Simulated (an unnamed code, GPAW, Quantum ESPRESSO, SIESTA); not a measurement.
**Bi (P2_1/m, 4 atoms in the cell) computed with different codes at matched settings**

Self-consistent single point.

```yaml
crystal:
  lattice:
    - [4.51733, 0.00000, 0.00000]
    - [0.00000, 4.48236, 0.00000]
    - [-1.48056, 0.00000, 6.50406]
  atoms:
    - { symbol: Bi, position: [0.85569, 0.25000, 0.78518] }
    - { symbol: Bi, position: [0.14431, 0.75000, 0.21482] }
    - { symbol: Bi, position: [0.67717, 0.25000, 0.31790] }
    - { symbol: Bi, position: [0.32283, 0.75000, 0.68210] }
```

Shared settings, as the unnamed code writes them: kpoints.mp_grid.grid = 5 5 4; scf.occupations.method = gaussian; scf.occupations.width = 0.01 Ry. Potentials and cutoffs stand in the table.

```
code                                                                                                                                 model  pressure (GPa)  largest force (eV/Å)       cutoff
----------------  ------------------------------------------------------------------------------------------------------------------------  --------------  --------------------  -----------
Quantum ESPRESSO                                                    LDA (PW92), PseudoDojo standard norm-conserving (LDA) pseudopotentials           -0.86                 0.177        70 Ry
SIESTA            LDA PW92, numerical atomic orbitals DZP, PseudoDojo LDA standard norm-conserving potentials (rewritten from UPF to PSML)           -0.16                 0.301  grid 300 Ry
unnamed                                                                                        LDA (PW92), default PAW files made with PBE           -0.78                 0.172      30.9 Ry
GPAW                                                                         LDA (Perdew-Wang 92), GPAW PAW datasets LDA (gpaw-data 1.0.1)           -0.89                 0.164       600 eV
```

Size of the force on each atom (eV/Å): Sizes of forces hide their directions.

| code | Bi1 | Bi2 | Bi3 | Bi4 |
|---|---|---|---|---|
| Quantum ESPRESSO | 0.076 | 0.076 | 0.177 | 0.177 |
| SIESTA | 0.221 | 0.221 | 0.301 | 0.301 |
| unnamed code | 0.073 | 0.073 | 0.172 | 0.172 |
| GPAW | 0.053 | 0.053 | 0.164 | 0.164 |

On the unnamed code's run: spin-orbit coupling is off.

The spread over the programs that give each value: pressure within 0.73 GPa; largest force within 0.137 eV/Å.

SIESTA uses small atom-centred bases, whose incompleteness enters pressures, forces and empty levels differently from a plane-wave cutoff. The unnamed code's pressure is given at a fixed set of plane waves, as the other plane-wave codes print theirs. In the force vectors, SIESTA (by 0.159) lies more than 0.08 eV/Å from the median of the plane-wave programs.

On the base mesh (5 4 3) the same programs gave: the unnamed code pressure -0.72 GPa; Quantum ESPRESSO pressure -0.80 GPa; GPAW pressure -0.82 GPa; SIESTA pressure -0.11 GPa. The forces are not converged with the mesh: in the unnamed code, the z component on Bi3 goes from -0.044 eV/Å on 5 4 3 to -0.171 eV/Å on 5 5 4. The forces above therefore compare the codes at one mesh and are not converged values for this cell.

The starting cell comes from a database of computed structures (which also holds hypothetical and non-ambient phases and stackings), without a prior relaxation at this level. Its lattice was rescaled by a random factor within 2.5 % of one.

Left out of this page: CP2K (on another mesh); Elk (not drawn, or without a comparable value).

Keys are those of the unnamed code.
